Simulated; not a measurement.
## Worked example: self-consistent single point of Cu3Au (Pm-3m, 4 atoms in the cell) in the unnamed code

Computed with PBE, PAW files (plane waves; the unnamed code).

Input:

Unnamed-code input:
```yaml
# Cu3Au
crystal:
  lattice:
    - [3.709616, 0.000000, 0.000000]
    - [0.000000, 3.709616, 0.000000]
    - [0.000000, 0.000000, 3.709616]
  atoms:
    - { symbol: Cu, position: [0.000000, 0.500000, 0.500000] }
    - { symbol: Cu, position: [0.500000, 0.000000, 0.500000] }
    - { symbol: Cu, position: [0.500000, 0.500000, 0.000000] }
    - { symbol: Au, position: [0.000000, 0.000000, 0.000000] }
basis:
  ecutwfc: 420.0
kpoints:
  mp_grid: { grid: [9, 9, 9] }
hamiltonian:
  xc: pbe
  pseudopotentials: { paw: { folder: ./paw }, kind: paw }
scf:
  occupations: { method: fermi_dirac, width: 0.1 }
output:
  forces: true
  eigenvalues: true
  stress: true
```

Output (repeated stretches shortened):

```
WARN dft: RAYON_NUM_THREADS=1 ignored (pool sized by the plan → 1); use --threads N
Pseudopotentials: kind: paw
Pseudopotential: Cu, paw, valence charge 19
Pseudopotential: Au, paw, valence charge 19
Crystal: 4 atoms, lattice volume = 51.049 Å³
Basis set: ecut = 420 eV, 1021 PW (Γ), exchange–correlation on 50×50×50 points (8 copies of the dense FFT grid, shifted against one another)
Bands: 46, of which v1, the nominal top of the filled ones, is band 38 counted from 1 (37 counted from 0)
Symmetry: 48 space group operations
Space group: Pm-3m (ITA 221), of the structure as read, at distance tolerance 3.7e-5 Å
k-points: 35 of 729
Initial density: superposition of atomic densities (chi_scale 0.1, normalization cell, long waves kept (reshape's long-wave potential 0.00 eV rms))
Initial wavefunctions: pseudopotential atomic-orbital guess
Eigensolver: davidson
Functional: x = pbe(κ = 0.804, μ = 0.2195149727645171), c = pbe(β = 0.06672455060314922)
SCF iter   1: F=—  HF=-33032.364571 eV  |F-HF|=—  |Δ(HF+E_count)|=         —  Δρ=1.88e-1  dr2=3.01e1  ethr=3.10e-3  ⟨swp⟩=4.5  Hψ=4946  notcnv=0  defer=22
all-band conjugate gradients solve this SCF's bands
preconditioner: auto → Kerker (q_TF=auto, 2.915 Å⁻¹)
SCF iter   2: F=—  HF=-33028.772332 eV  |F-HF|=—  |Δ(HF+E_count)|=    3.59e0  Δρ=1.02e-1  dr2=9.72e0  ethr=3.10e-3  ⟨swp⟩=2.3  Hψ=2992  notcnv=0  defer=66
SCF iter   3: F=—  HF=-33027.022106 eV  |F-HF|=—  |Δ(HF+E_count)|=    1.75e0  Δρ=2.48e-2  dr2=5.24e-1  ethr=3.10e-3  ⟨swp⟩=2.9  Hψ=2866  notcnv=0  defer=67
SCF iter   4: F=—  HF=-33026.906184 eV  |F-HF|=—  |Δ(HF+E_count)|=   1.16e-1  Δρ=1.69e-2  dr2=1.42e-1  ethr=6.90e-4  ⟨swp⟩=2.0  Hψ=2562  notcnv=0  defer=67
SCF iter   5: F=—  HF=-33026.876705 eV  |F-HF|=—  |Δ(HF+E_count)|=   2.95e-2  Δρ=4.15e-3  dr2=1.30e-2  ethr=1.87e-4  ⟨swp⟩=2.0  Hψ=2358  notcnv=0  defer=69
SCF iter   6: F=—  HF=-33026.871087 eV  |F-HF|=—  |Δ(HF+E_count)|=   5.62e-3  Δρ=1.50e-3  dr2=3.38e-3  ethr=1.71e-5  ⟨swp⟩=2.5  Hψ=2922  notcnv=0  defer=69
SCF iter   7: F=—  HF=-33026.870286 eV  |F-HF|=—  |Δ(HF+E_count)|=   8.00e-4  Δρ=4.84e-4  dr2=2.13e-4  ethr=4.45e-6  ⟨swp⟩=2.1  Hψ=2042  notcnv=0  defer=69
SCF iter   8: F=—  HF=-33026.870218 eV  |F-HF|=—  |Δ(HF+E_count)|=   6.86e-5  Δρ=1.62e-4  dr2=1.47e-5  ethr=2.81e-7  ⟨swp⟩=2.0  Hψ=2275  notcnv=0  defer=69
SCF iter   9: F=—  HF=-33026.870210 eV  |F-HF|=—  |Δ(HF+E_count)|=   7.77e-6  Δρ=5.65e-5  dr2=2.33e-6  ethr=1.93e-8  ⟨swp⟩=2.5  Hψ=2516  notcnv=0  defer=69
SCF iter  10: F=—  HF=-33026.870209 eV  |F-HF|=—  |Δ(HF+E_count)|=   5.64e-7  Δρ=1.25e-5  dr2=5.47e-8  ethr=1.32e-10  ⟨swp⟩=8.8  Hψ=7616  notcnv=0
SCF iter  11: F=-33026.870209 eV  HF=-33026.870209 eV  |F-HF|=4.44e-10  |Δ(HF+E_count)|=   1.09e-8  Δρ=3.01e-6  dr2=3.48e-9  ethr=7.20e-11  ⟨swp⟩=3.0  Hψ=4413  notcnv=0
SCF 1 converged in 11 iterations: F = -33026.870209 eV  dr2 = 3.48e-9
SCF converged after 11 iterations
Free energy (F): -33026.870209 eV
Harris-Foulkes:  -33026.870209 eV  (|F-HF|=4.44e-10)
Internal energy: -33026.839052 eV  (E = F + TS)
E sigma→0 (E₀):  -33026.854631 eV
Entropy (-TS):   -0.031158 eV (-7.789 meV/atom)
Fermi energy:    18.508363 eV
--- Per-component energies (eV) ---
  E_band       = -1238.498964
  E_kinetic    = 1363.329311
  E_local      = -15202.640249  (includes V_loc(G=0)·N_el)
  E_nonlocal   = 2772.815563
  E_hartree    = 6491.714011
  E_xc         = -423.359080
  E_vxc        = -530.287305  (∫ρ·V_xc dr)
  E_paw        = -15179.200416  (= ΣΔE_a)
  E_vpaw       = -2625.153870  (= ΣTr[D̂ρ^β])
  E_aug_tail   = 0.004411  (compensation charges beyond the density's cutoff)
  E_ewald      = -12849.502603
  E_smearing   = -0.031158  (= −TS)
  E_closure    = -0.000000  (closes the sum)
  Σ components = -33026.870209   (vs F -33026.870209, Δ=0.00e0)
--- Forces (eV/Å), atoms counted from 1 ---
  atom   1  Cu     0.00000000    -0.00000000     0.00000000
   [... zero for the other atoms too ...]
  max |Σ_I F_I| component: 1.17e-28 eV/Å
--- Stress (GPa, compression-positive) ---
        9.385011      -0.000000       0.000000
        0.000000       9.385011       0.000000
        0.000000       0.000000       9.385011
  P = ⅓ Tr σ = 9.3850 GPa (93.850 kbar)
  The stress holds the Pulay correction. Without it, at fixed plane waves, as pw.x and ABINIT print it: P = 9.2601 GPa
--- Band table (eV; the first three rows and the last of 35) ---
  k-point 0: bands = ["-94.0091", "-93.9994", "-93.9994", "-87.7331", "-51.4121", "-51.4121", "-51.4121", "-51.3812", "-51.3812", "-51.3812", "-51.3575", "-51.3575", "-51.3575", "-39.0744", "-39.0744", "-39.0744", "8.5351", "11.8417", "11.8417", [...]
  k-point 1: bands = ["-94.0088", "-93.9996", "-93.9993", "-87.7331", "-51.4111", "-51.4111", "-51.4104", "-51.3814", "-51.3814", "-51.3812", "-51.3592", "-51.3582", "-51.3582", "-39.0749", "-39.0744", "-39.0744", "8.6874", "11.9000", "11.9169", [...]
  k-point 2: bands = ["-94.0081", "-94.0003", "-93.9993", "-87.7332", "-51.4085", "-51.4085", "-51.4059", "-51.3821", "-51.3821", "-51.3813", "-51.3639", "-51.3600", "-51.3600", "-39.0764", "-39.0744", "-39.0744", "9.1310", "12.0563", "12.0984", [...]
  k-point 34: bands = ["-94.0028", "-94.0025", "-94.0025", "-87.7331", "-51.4247", "-51.4076", "-51.4075", "-51.4075", "-51.3633", "-51.3633", "-51.3630", "-51.3592", "-51.3592", "-39.0779", "-39.0778", "-39.0778", "11.8130", "11.8564", "11.8564", [...]
```

The run converged in 11 iterations.

The starting cell comes from a database of computed structures (which also holds hypothetical and non-ambient phases and stackings), without a prior relaxation at this level. Its lattice was rescaled by a random factor within 2.5 % of one. Spin-orbit coupling is off. Spin polarisation is off. With a pressure of about 9 GPa the cell is away from its equilibrium volume at this level. The unnamed code's pressure includes its estimate of the finite-basis (Pulay) stress.
